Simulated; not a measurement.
A computed series for Cd: alloy series

Start from Cd in the hcp (Mg type) structure (space group P6_3/mmc, No. 194).

```
Cd
1.0
    3.01606     0.00000     0.00000
   -1.50803     2.61198     0.00000
    0.00000     0.00000     5.81912
Cd
2
Cartesian
  0.00000   1.74132   4.36434
  1.50803   0.87066   1.45478
```

The other end (x = 1) is Be in the hcp (Mg type) structure (space group P6_3/mmc, No. 194): 7.91 Å³/atom, gap zero.

Be replaces a fraction x of Cd; each row is one arrangement (x, atoms in the cell, starting space group or random), fully relaxed.

The values are results of PBE, no spin-orbit coupling, not measurements.

Notes on the quantities. mixing energy: to 0.01 eV only: unlike meshes or grids; deviation of the volume from the linear: Vegard-type) interpolation.

| variant | mixing energy | shortest interatomic distance | deviation of the volume from the linear |
|---|---|---|---|
| base | – | 3.016 Å | – |
| x(Be) = 0.375, 8 atoms, P3m1 | +0.34 eV/atom | 2.239 Å | +1.3 % |
| x(Be) = 0.5, 8 atoms, Pmm2 | +0.38 eV/atom | 2.174 Å | +4.4 % |
| x(Be) = 0.75, 4 atoms, Pmm2 | +0.38 eV/atom | 2.165 Å | +1.9 % |
| x(Be) = 0.75, 8 atoms, Pmmn | +0.20 eV/atom | 2.137 Å | +1.3 % |

These are small ordered cells, not random alloys; other orderings at the same x differ. Whether these cells are dynamically stable was not tested. Pure Be keeps the hcp structure of Cd, with a much smaller c/a. The P3m1 cell at x(Be) = 0.375 keeps its hexagonal layers and their stacking, with a smaller c/a than in Cd. The other three cells (Pmm2 and Pmmn) changed shape so far in the relaxation that they are no longer hcp, so their rows don't describe an hcp alloy.
